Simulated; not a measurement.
We consider antifluorite Na2O, described by r²SCANh (PAW).

Run with plane-wave cutoff 520 eV, 8×8×8 k mesh, Fermi–Dirac smearing 0.01 eV, scalar-relativistic PAW data made under PBE.

The cell has the measured lattice parameters. Conventional cell: a = 5.5500 Å, b = 5.5500 Å, c = 5.5500 Å, α = 90.00°, β = 90.00°, γ = 90.00°.

```
CELL_PARAMETERS angstrom
      0.00000     2.77500     2.77500
      2.77500     0.00000     2.77500
      2.77500     2.77500     0.00000
ATOMIC_POSITIONS crystal
  Na 0.25000 0.25000 0.25000
  Na 0.75000 0.75000 0.75000
  O  0.00000 0.00000 0.00000
```

**Question.** List the 11 lowest band energies at Γ above −25 eV (eV, relative to the valence band maximum), grouping those that round alike.

**Answer.** At Γ: -23.37 (×3), -23.18 (×3), -16.03, 0.00 (×3), 3.25.

Note: cell and atoms aren't relaxed at this level (pressure -1.9 GPa).

The program is a code for electronic structure.
